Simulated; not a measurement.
Band offset of AlP/GaP (001) on Si by the potential line-up, from a (001) superlattice of 6 double layers of AlP and 6 of GaP (both in the zinc blende type), in-plane lattice that of Si strained by +2 %; the cell holds Al6P12Ga6. Offsets are the edge of GaP less that of AlP.

Levels used, each named beside its values: PBE (plane waves to 420 eV, PAW); HSE06 (plane waves to 420 eV, PAW); HSE06 with spin-orbit coupling (plane waves to 420 eV, PAW). Geometries and values that name no level are of the first. Values not marked SOC have no spin–orbit coupling; PBE gaps are too small against experiment. Its k-point mesh 6×6×1, Fermi–Dirac width 0.01 eV. HSE06 ran on meshes of its own (4×4×1, 5×5×4, 4×4×3); its edges and gaps are taken over the mesh and over extra points off it, mostly where PBE has its edges.

```tsv
quantity (eV)	AlP	GaP
valence edge over the bulk's mean potential (HSE06)	2.180	2.891
conduction edge over the same (HSE06)	4.348	5.040
```

In the superlattice the mean electrostatic potential energy in GaP lies -0.188 eV against that in AlP (PBE).

Q: Work out the offsets and the type of alignment.

A: Valence: 2.891 − (2.180) + (-0.188) = +0.52 eV. Conduction: 5.040 − (4.348) + (-0.188) = +0.50 eV. The junction is type II (staggered).
